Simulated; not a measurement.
Strongest site found for several adsorbates on rock-salt TiC (100) (C + Ti on top).

Host crystal: rock-salt TiC, a metal or without a clear band gap (PBE).

Calculation: PBE (plane waves to 420 eV, PAW).

Counted are starts at which the adsorbate stayed whole and on top. Thin slabs; no dispersion, zero-point or thermal terms; negative values mean more stable than the listed reference, so a metal atom with a positive value can still be bound against a free atom.

```json
[
 {"adsorbate, area an adsorbate": "Y, 38 Å²", "reference": "an atom of hcp Y", "bonded to": "2 C + 2 Ti", "E_ads (eV)": "[?]", "shortest bond to the host (Å)": "2.37"},
 {"adsorbate, area an adsorbate": "OH, 38 Å²", "reference": "H2O(g) − ½ H2(g)", "bonded to": "Ti", "E_ads (eV)": "0.57", "shortest bond to the host (Å)": "1.85"},
 {"adsorbate, area an adsorbate": "Co, 38 Å²", "reference": "an atom of hcp Co, ferromagnetic", "bonded to": "2 C + 2 Ti", "E_ads (eV)": "1.88", "shortest bond to the host (Å)": "1.97"},
 {"adsorbate, area an adsorbate": "NH3, 38 Å²", "reference": "NH3(g)", "bonded to": "Ti", "E_ads (eV)": "[?]", "shortest bond to the host (Å)": "2.33"},
 {"adsorbate, area an adsorbate": "Li, 9 Å²", "reference": "an atom of bcc Li", "bonded to": "C + 4 Ti", "E_ads (eV)": "[?]", "shortest bond to the host (Å)": "[?]"}
]
```

Q: Some entries are withheld; supply them.

A: 
- Y, 38 Å², E_ads (eV): 0.92
- NH3, 38 Å², E_ads (eV): -0.57
- Li, 9 Å², E_ads (eV): -0.28
- Li, 9 Å², shortest bond to the host (Å): 2.07
